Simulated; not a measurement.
ZrSiO4 (I4₁/amd, No. 141), treated with PBE0 (PAW).

Settings: plane-wave cutoff 500 eV, 6×6×6 k mesh, gaussian smearing 0.02 eV, scalar-relativistic PAW data made under PBE.

Cell (relaxed with r²SCAN):

```
ZrO4Si
1.0
   -3.31190     3.31190     2.99438
    3.31190    -3.31190     2.99438
    3.31190     3.31190    -2.99438
Zr Si O
2 2 8
Cartesian
  0.00000   0.00000   0.00000
  0.00000   3.31190   1.49719
  0.00000   0.00000   2.99438
  3.31190   0.00000   1.49719
  3.31190   2.09299  -1.07254
  4.53081   0.00000   0.42465
  0.00000   1.21891   1.92184
  2.09299   0.00000   0.42465
  3.31190   1.21891   2.56974
  1.21891   0.00000   4.06693
  3.31190  -1.21891   2.56974
  2.09299   3.31190   1.07254
```

Question: Predict the band gap.

Answer: 
band gap: 7.24 eV (on the SCF k mesh)

Measured, for comparison: band gap 6 eV (temperature not stated, not corrected to a static lattice, experimental value as cited; as tabulated in Pruneda and Artacho (2005), arXiv:cond-mat/0410737).

Note: cell and atoms aren't relaxed at this level (largest force component 0.06 eV/Å, pressure -1.6 GPa).

Spin–orbit coupling is not included.

The computed numbers hold no vibrational or temperature effects.

Cost on a shared machine: very roughly 5 core-minutes.
